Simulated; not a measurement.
An input for Pb-slab alone, frozen as in the stack:

Input:
```yaml
crystal:
  lattice:
    - [3.617733974, 0.0, 0.0]
    - [-1.808866987, 3.133049526, 0.0]
    - [0.0, 0.0, 32.391]
  atoms:
    - { symbol: Pb, position: [0.0, 0.0, 0.459567222] }
    - { symbol: Pb, position: [0.333333333, 0.666666667, 0.544382091] }
    - { symbol: Pb, position: [0.666666667, 0.333333333, 0.631230947] }
    - { symbol: Pb, position: [0.0, 0.0, 0.719159253] }
  symmetry: { detect: true }
basis:
  ecutwfc: 420
  ecutrho_ratio: 4
  xc_grid: 2
kpoints:
  mp_grid: { grid: [15, 15, 1] }
hamiltonian:
  xc: pbe
  dispersion: d3bj
  pseudopotentials: { kind: paw }
scf:
  n_extra_bands: 16
  occupations: { method: fermi_dirac, width: 0.05 }
output:
  forces: true
  eigenvalues: true
efield:
  axis: 3
  dipole_correction: true
```

These are PBE+D3(BJ) (plane waves to 420 eV, PAW) values and carry that method's errors. Spin–orbit coupling is left out. Its k-point mesh 15×15×1, Fermi–Dirac width 0.05 eV. A dipole correction is on.

### Question
What does the end of the output print (band table and long remarks left out, numbers rounded to eight decimals)?

### Answer
```
SCF converged after 7 iterations
Free energy (F): -47626.509509 eV
Harris-Foulkes:  -47626.509509 eV  (|F-HF|=3.83e-9)
Internal energy: -47626.493394 eV  (E = F + TS)
E sigma→0 (E₀):  -47626.501451 eV
Entropy (-TS):   -0.016114 eV (-4.029 meV/atom)
Fermi energy:    1.038173 eV
Dipole field:    D = 0.000578 V/Å  (p = 0.001173 e·Å, saw-weighted, corrected)
Work function:   Φ+ = 3.8484 eV   Φ− = 3.8671 eV
Levels:          The Fermi level and band energies are counted from a zero that moves with the ramp; work functions are not
--- Per-component energies (eV) ---
  E_band       = -697.285984
  E_kinetic    = 1151.425390
  E_local      = -63357.757322  (includes V_loc(G=0)·N_el)
  E_nonlocal   = 1397.973707
  E_hartree    = 30987.986362
  E_xc         = -880.796301
  E_vxc        = -526.750511  (∫ρ·V_xc dr)
  E_paw        = -41621.739487  (= ΣΔE_a)
  E_vpaw       = -1338.159226  (= ΣTr[D̂ρ^β])
  E_aug_tail   = 0.000196  (compensation charges beyond the density's cutoff)
  E_efield     = 0.000000  (sawtooth field / dipole correction)
  E_vefield    = 0.000817  (∫n·V_field dr)
  E_ewald      = 24697.645554
  E_disp       = -1.231494  (pairwise vdW)
  E_smearing   = -0.016114  (= −TS)
  E_closure    = 0.000000  (closes the sum)
  Σ components = -47626.509509   (vs F -47626.509509, Δ=0.00e0)
--- Forces (eV/Å), atoms counted from 1 ---
  atom   1  Pb     0.00000000    0.00000000    -0.04522897
  atom   2  Pb     0.00000000     0.00000000     0.04696098
  atom   3  Pb     0.00000000    0.00000000     0.01561683
  atom   4  Pb     0.00000000     0.00000000    -0.01734298
  max |Σ_I F_I| component: 5.85e-6 eV/Å
```

Cost: about 25 core-seconds (a rough figure).
